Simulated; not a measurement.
Consider the surface energy of the Ru(0001) slab, the mean of its two faces. Reaction: 14 Ru (hcp) → cell A.

A: a slab of Ru (hcp, P6₃/mmc) cut along (0001), 14 atoms, hexagonal cell of 2.72 Å (6.4 Å²), symmetry P-3m1 within 0.02 Å, 27.8 Å thick under 16 Å of vacuum, in-plane vectors held at the crystal's; planes from bottom to top: Ru × 14; all atoms within 0.5 Å of the crystal's sites, in a cell too small to show a reconstruction; spin state with PBE: run without spin.

The program with PAW potentials; structures come from PBE relaxations, nuclei static, no net charge. The program runs with its PAW set soft_1. Other levels take these structures. The lattices are those relaxed with PBE, so at other levels the solids can be strained, which adds to the spread. No level here includes a dispersion term: those computed with PBE (D3(BJ)) and r2SCAN (D4) are taken off, and the other levels were run without one. Space groups of crystals are read within 0.01 Å.

Measured surface energy, not of this face alone: 3.04 J/m² (estimated from liquid surface tension; average face; as tabulated in arXiv:1906.07467). It is no value for one ideal face, so it sets the scale and ranks no level.

What do the levels (PBE, LDA, PBEsol, RPBE, r2SCAN) give beside the measured value?


| Level | computed (J/m²) | computed less measured |
|---|---|---|
| PBE | 2.64 | -0.40 |
| LDA | 3.20 | 0.16 |
| PBEsol | 3.04 | 0.00 |
| RPBE | 2.40 | -0.64 |
| r2SCAN | 2.85 | -0.19 |

The levels shown span 0.80 J/m², from RPBE (2.40) to LDA (3.20).
